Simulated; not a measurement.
# MoP, alloy series

Start from MoP (space group P-6m2, No. 187; a = 3.206 Å, c = 3.174 Å).

The other end (x = 1) is ZrP (space group P-6m2, No. 187; a hypothetical phase, not in the database extracts checked): 18.39 Å³/atom, gap zero; this end may not be an ambient phase.

Zr replaces a fraction x of Mo; each row is one arrangement (x, atoms in the cell, starting space group or random), fully relaxed.

Method: PBEsol, spin-orbit coupling left out.

Notes on the quantities. mixing energy: to 0.01 eV only: unlike meshes or grids; against an end that may be hypothetical; deviation of the volume from the linear: Vegard-type) interpolation.

| change | density | mixing energy | deviation of the volume from the linear | shortest interatomic distance |
|---|---|---|---|---|
| base | 7.46 g/cm³ | – | – | 2.438 Å |
| x(Zr) = 0.25, 8 atoms, Pmm2 | 6.97 g/cm³ | +0.01 eV/atom | -1.4 % | 2.414 Å |
| x(Zr) = 0.25, 8 atoms, Amm2 | 6.96 g/cm³ | +0.01 eV/atom | -1.2 % | 2.415 Å |
| x(Zr) = 0.25, 8 atoms, C2 | 6.97 g/cm³ | +0.02 eV/atom | -1.4 % | 2.435 Å |
| x(Zr) = 0.333, 6 atoms, Cm | 6.79 g/cm³ | +0.01 eV/atom | -1.5 % | 2.418 Å |
| x(Zr) = 0.667, 6 atoms, R32 | 6.15 g/cm³ | +0.01 eV/atom | -1.5 % | 2.548 Å |
| x(Zr) = 0.75, 8 atoms, Cmm2 | 5.98 g/cm³ | +0.01 eV/atom | -1.1 % | 2.491 Å |
| x(Zr) = 0.75, 8 atoms, P-6m2 | 6.00 g/cm³ | +0.01 eV/atom | -1.4 % | 2.471 Å |

These are small ordered cells, not random alloys; other orderings at the same x differ. No phonon test of stability was made. All final runs are without spin polarisation. An odd electron count without spin: MoP, ZrP, ZrMo2P3 and Zr2MoP3. ZrP and Zr3MoP4 have a high density of states at the Fermi level and may be magnetic at this level.
